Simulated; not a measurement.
The parent structure is MgSe in the rock salt structure (space group Fm-3m, No. 225; a = 5.450 Å).

The change: cell and atoms relaxed at a pressure of 9 GPa.

Levels (PAW): PBEsol (420 eV, scalar-relativistic without spin-orbit coupling); PBEsol+SOC (420 eV, with spin-orbit coupling).

The geometry is relaxed with PBEsol.

* **PBEsol smallest direct gap**: 3.30 eV
* **PBEsol valence-band top at Γ**: 0.00, 0.00, 0.00 eV
* **PBEsol lowest conduction level above the VBM at special points**: X 1.95 eV; K 3.10 eV; U 3.10 eV; Γ 3.30 eV

Task: What does PBEsol+SOC give at this geometry for the smallest direct gap, valence-band top at Γ and lowest conduction level above the VBM at special points?

Result: The smallest direct gap falls by 0.14 eV to 3.16 eV; the valence-band top at Γ (three highest Kramers pairs, from the VBM) becomes 0.00, 0.00, -0.45 eV (PBEsol: 0.00, 0.00, 0.00 eV); the lowest conduction level above the VBM at special points changes from X 1.95 eV; K 3.10 eV; U 3.10 eV; Γ 3.30 eV to X 1.80 eV; K 2.95 eV; U 2.95 eV; Γ 3.16 eV. The threefold valence maximum splits by Δso ≈ 0.45 eV.

Single points use the geometry relaxed with PBEsol. Differences between runs with and without spin-orbit coupling are approximate. Load acts through the strain it causes; cell and atoms are relaxed under it. No phonon test of stability was made. Competing high-pressure phases were not computed.
